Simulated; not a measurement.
1T (CdI2-type) FeI2 was calculated with BLYP (plane waves, PAW).

Run with plane-wave cutoff 520 eV, 18×18×8 k mesh (along the axes of the cell as run), Fermi–Dirac smearing 0.05 eV, spin-polarised with parallel moments, scalar-relativistic PAW data made under PBE.

The cell is scaled about the volume at which its relaxation stopped (57.414 Å³/atom). This is no true equilibrium, since BLYP without a dispersion term shows no clear binding between the layers here:

Shape and atoms are relaxed at each volume.

| V (Å³/atom) | P (GPa) | c (Å) | a (Å) |
|---|---|---|---|
| 55.118 | 0.01 | 10.998 | 4.167 |
| 56.266 | 0.01 | 11.219 | 4.168 |
| 57.414 | 0.01 | 11.445 | 4.169 |
| 58.562 | -0.01 | 11.663 | 4.171 |
| 59.711 | 0.00 | 11.902 | 4.169 |

Note: the magnetic order was assumed, not searched for or taken from measurement; the cell comes from a level without a dispersion term, which matters for the spacing of layers, chains or molecules; the volume lies 81 % above that of the published cell; the pressures are zero within the noise of the runs, so their signs and order mean nothing, and the added volume only moves the layers apart (c grows, a hardly changes); functionals without U or exact exchange can leave correlated insulators metallic, so the missing gap need not be real.
